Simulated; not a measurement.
The reference is Pd in the fcc (Cu type) structure (space group Fm-3m, No. 225; a = 3.945 Å; relaxed with 0.1 eV smearing). Axes: x, y, z lie along the cube axes.

Method: PBE, scalar-relativistic without spin-orbit coupling.

Before the change:

The pressure is 0.0 GPa.

It is then changed as follows: compressive biaxial strain of 1.00 % in the plane normal to [001], as in epitaxy on a mismatched substrate; the out-of-plane cell vector and the atoms relax.

Question: Predict the new pressure, ratio −ε⊥/ε∥ and energy relative to the base.

Answer: The pressure (mean of the normal stresses, compression positive) goes from zero to 1.0 GPa; the ratio −ε⊥/ε∥ comes out as 1.46; the energy increases by 1.4 meV/atom.

Stability against distortions was not tested. All final runs are without spin polarisation.
